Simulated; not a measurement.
# Energy of one form of Zr over another: levels of theory

Subject: the energy of one form of Zr over another. The value is E(A) − E(B), in meV per atom.

A: Zr (bcc, Im-3m), 1 atom in the cell. Conventional cell: a = 3.5781 Å, b = 3.5781 Å, c = 3.5781 Å, α = 90.00°, β = 90.00°, γ = 90.00°.

B: Zr (hcp, P6₃/mmc), 2 atoms in the cell. Conventional cell: a = b = 3.2309 Å, c = 5.1784 Å, α = β = 90.00°, γ = 120.00°.

Method: PAW, neutral cells at 0 K with nuclei at rest, on structures from PBE. The program runs with its PAW set soft_1. Other levels take these structures, unless marked own geometry. The lattices are those relaxed with PBE, so at other levels the solids can be strained, which adds to the spread. A dispersion term (D3(BJ), or D4 for r2SCAN) was computed beside these levels and is taken off wherever the name lacks it. No phonons were computed, so the higher form may be unstable once its symmetry is let go.

```
Method                 value (meV/atom)
---------------------  ----------------
PBE                                  84
PBE+D3(BJ)                   (withheld)
LDA                                  53
PBEsol                               69
RPBE                                 94
r2SCAN+D4                           116
r2SCAN (own geometry)               118
```

Question: Some entries are withheld; supply them.

Answer: 
- PBE+D3(BJ), value (meV/atom): 72

The levels span 65 meV/atom, from LDA (53) to r2SCAN (own geometry) (118).

Rough cost of one single point on cell B, against PBEsol's on the same shared machine and with each level's own mesh and cutoff: r2SCAN about 2 times.
